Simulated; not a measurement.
Take HgS in the zinc blende structure (space group F-43m, No. 216; a = 5.9916 Å) as the base. Axes: x, y, z lie along the cube axes.

Level of theory: plane-wave PAW DFT at the PBE level (unnamed code 420 eV), scalar-relativistic without spin-orbit coupling.

Strains are applied to the cell and any free atomic positions relax.

One change was made to it. Results:

| quantity | base | after |
|---|---|---|
| pressure (mean of the normal stresses, compression positive) | 0.0 GPa | 1.6 GPa |
| energy relative to the base (free energy F) | 0 meV/atom | +4.8 meV/atom |
| shortest interatomic distance | 2.594 Å | 2.569 Å |

Task: Which change produced these results?
A. uniaxial strain ε_zz = +3.00 %
B. uniaxial strain ε_zz = −3.00 %
C. uniaxial strain ε_zz = −0.50 %
D. uniaxial strain ε_zz = +1.00 %

Result: B, uniaxial strain ε_zz = −3.00 %. For comparison, the pressure in the other runs: uniaxial strain ε_zz = +3.00 % gives -1.4 GPa; uniaxial strain ε_zz = +1.00 % gives -0.5 GPa; uniaxial strain ε_zz = −0.50 % gives 0.3 GPa.

A case with no gap was solved on a k-mesh chosen for an insulator, which is coarse for it. Whether these cells are dynamically stable was not tested. The final runs are not spin-polarised.
